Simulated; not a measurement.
## Ag interstitial (Bi2Te3 host)

The numbers are results of PBE-D3(BJ), PAW (plane waves to 420 eV), not measurements. Cell: 135 sites, 3×3×1 repeats of a cell of 15 atoms; final energies on a 2×2×1 Γ-centred mesh. Site at the start: void with 2Bi6Te nearest. Energies of charged states are corrected for periodic images (point charge plus alignment at distant sites). Dielectric constants: PBE linear response of the host. Host gap at this level: 0.26 eV. Finite-size and sampling errors can reach tenths of an eV here.  Spin–orbit coupling is left out, which matters for these heavy elements. Each state is the lowest found from its start.

The name describes the start; the neighbours show where the atoms ended.

Charges with a result: +1, 0. Others weren't obtained, and one of them could lie lower, also by skipping a charge.

```
charge         moment (μB)  point group  largest move off a lattice site (Å)  neighbours of the last Ag atom of the defect at the end (Å)  image correction with alignment (eV)
------  ------------------  -----------  -----------------------------------  -----------------------------------------------------------  ------------------------------------
+1      not spin-polarised          D3d                                 0.20         Te 2.94, Te 2.94, Te 2.94, Te 2.94, Te 2.94, Te 2.94                                  0.07
0†                quenched            –                                 0.21         Te 2.93, Te 2.94, Te 2.94, Te 2.94, Te 2.94, Te 2.94                                  0.00
```

† Not settled in this cell, so no level is given: charge 0: a level filled in part, carriers not clearly localised, level within 0.1 eV of a band edge or past it.

Point groups are those of the whole cell at tolerances of 0.03 and 0.1 Å ("near" where only the looser one holds); none is given for unsettled states.

Starting moments that weren't kept: charge 0 began with 1 μB and ended with 0.0.

Flagged in the runs: a host whose relaxation on this sampling wasn't shown to rest.
